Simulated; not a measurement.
Start from Ge in the diamond structure (space group Fd-3m, No. 227; a = 5.761 Å). Axes: x, y, z lie along the cube axes.

Calculations: PBE (PAW, without spin-orbit coupling).

For the base:

- Pressure: 0.0 GPa
- Shortest interatomic distance: 4.714 bohr
- Band gap: zero

It is then changed as follows: uniaxial strain ε_zz = +0.66 %, all other strain components held at zero; the atoms relax in the strained cell.

Question: How does this affect the pressure?

Answer: The pressure (mean of the normal stresses, compression positive) goes from zero to -0.4 GPa.

Question: Estimate the effect on the shortest interatomic distance.

Answer: The shortest interatomic distance grows by 0.0104 bohr, from 4.714 bohr to 4.725 bohr.

Question: Estimate the effect on the energy relative to the base.

Answer: The energy grows by 0.3 meV/atom.

Question: What happens to the band gap?

Answer: The band gap stays zero.

The mesh was chosen for an insulator and is coarse for the gapless case. Stability against distortions was not tested. A zero or small gap of Ge can be the functional's error rather than a property of the material.
